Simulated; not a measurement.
Take GaSe in the beta-GaS type structure (space group P6_3/mmc, No. 194; a = 3.769 Å, c = 15.964 Å; layered, stacked along the Cartesian z axis) as the base.

All numbers come from plane-wave PAW DFT at the PBE-D3(BJ) level (unnamed code 420 eV), no spin-orbit coupling, earlier PAW set.

The change: a free-standing slab of 2 layers (8 atoms, 4 a layer) is cut normal to the stacking axis, with 15 Å of vacuum and the in-plane cell relaxed.

Task: What happens to the electron mass and excess energy per area of both faces?

Result: The electron mass (in plane) amounts to 0.14 mₑ (at Γ); the excess energy per area of both faces (slab less bulk energy over the cell's area: twice a surface energy) amounts to 0.31 J/m².

The excess energy carries the mismatch between the slab's and the bulk's meshes. The levels and masses belong to the bands next to the band gap. Effective masses come from finite differences of ±0.01 Å⁻¹. Whether these cells are dynamically stable was not tested.
